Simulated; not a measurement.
The starting structures come from a database of crystals and need not be the phases stable at ambient conditions.

Given:

```yaml
crystal:
  lattice:
    - [2.50515, -0.00056, 0.00000]
    - [1.25053, 2.17070, 0.00000]
    - [0.62731, -1.08563, 3.33642]
  atoms:
    - { symbol: B, position: [0.99989, 0.99989, 0.00000] }
    - { symbol: N, position: [0.33341, 0.33341, 0.00000] }
```

The cell was relaxed by PBE-D3(BJ); by r2SCAN it stands under a pressure of -1.3 GPa.

Transport runs along the normal of the first two printed cell vectors.

The gap is the functional's own. No spin-orbit coupling. Mid-gap values are those at the computed energy nearest the middle.

State the band gap and the smallest decay constant κ at mid-gap according to r2SCAN.

Gap 4.00 eV on a 14×14×14 mesh; κ = 0.418 1/Å, at the zone centre.
